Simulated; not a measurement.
Surface energy of the (111) surface of germanium in its 1x1 cell, relaxed from an ideal cut (the real face may reconstruct), outermost plane spacing 0.83 Å in the ideal cut, worked from total energies, which count from the potentials' own zero.

All values below come from PBE (plane waves to 420 eV, PAW).

Set-up: 8 atoms, 10.8 Å thick at the start; mesh 7x7x1; 0.025 eV smearing; dipole correction on; all atoms relaxed; held to the start's symmetry, so lower structures may exist; no spin (no spin-polarised run to compare, though such a face may carry moments), no spin-orbit, no U. The slab shows no gap on its mesh.

```csv
quantity,value
"slab, Ge8",-34357.9514 eV
"bulk cell, Ge2, on the slab's in-plane mesh",-8589.9538 eV
area of one face,14.366 Å²
```

Q: What surface energy follows, as the mean over the slab's two faces?

A: the slab holds N = 4 bulk cells, so E(slab) − N·E(bulk) = 1.864 eV. Divided by 2A = 28.73 Å² this is 64.9 meV/Å², and with 1 eV/Å² = 16.02 J/m², γ = 1.04 J/m².
